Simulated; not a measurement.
# The dispersion tail between sheets: PtSe2 on PtSe2

Two rigid sheets, PtSe2 (1T) above PtSe2 (1T) (upper sheet straight over the lower one, metal over metal), each with the shape of the free sheet, in a cell of 11.90 Å² and 30 Å height. The binding is the energy over the separate sheets in the same cell, negative where they attract. The registry is imposed and needn't be the lowest. Level of theory: PBE with D3(BJ) dispersion (plane waves to 420 eV, PAW). All rows share a 12×12×1 k mesh and Fermi-Dirac smearing of 0.05 eV (energies taken to zero smearing), without spin polarisation or spin-orbit coupling. D is the distance between the sheets' middle planes. A pairwise dispersion term between thin sheets far apart falls as D⁻⁴, and each sheet also meets the other's periodic image at 30 Å - D, so the binding should be a line through zero in x = 10⁴·[D⁻⁴ + (30 - D)⁻⁴]. The D3 term is pairwise, without screening or many-body terms, which change the tail of real sheets.

| x (Å⁻⁴) | binding (meV/Å²) | D (Å) |
|---|---|---|
| 4.711 | ? | 6.80 |
| 3.559 | -10.89 | 7.30 |
| 2.743 | -7.79 | 7.80 |
| 2.152 | -5.67 | 8.30 |
| 1.391 | -3.21 | 9.30 |
| 0.955 | -1.99 | 10.30 |

Fit binding of the 5 rows that show it with a straight line. With u = x - 2.2, the rows have u = 1.3590, 0.5430, -0.0480, -0.8090, -1.2450. Means: u -0.040000, binding -5.910. About the means, the sum of products is -14.865 and the sum of squares of u is 4.3405; the slope is their ratio. Least squares gives binding = -6.047 - 3.4247·u. Residuals (row less fit): -0.189, 0.117, 0.213, 0.066, -0.207; standard error 0.217 (degrees of freedom: 3). The line's value at x = 0 is 1.49 meV/Å², where the pure form has zero; the sheets' thickness and shorter-ranged terms bend the rows away from it.

Question: Predict the withheld binding at x = 4.711 from the fit, and compare with the calculation.

Answer: u = 2.5110, so binding = -6.047 - 3.4247 × 2.5110 = -14.646 meV/Å². The calculation gives -15.30 meV/Å², 0.654 meV/Å² below the prediction (4.9 % of the range of binding in the table). The row lies outside the fitted rows, so this is an extrapolation.

Closer gaps and one wider gap were run too and aren't shown. The withheld row is the closest shown. Only series that bind by over 0.15 meV/Å² in every row, and that the line meets within 4 % of their range, are tabulated.

Each row is one calculation, so residuals can be the form's limits or numerical noise.
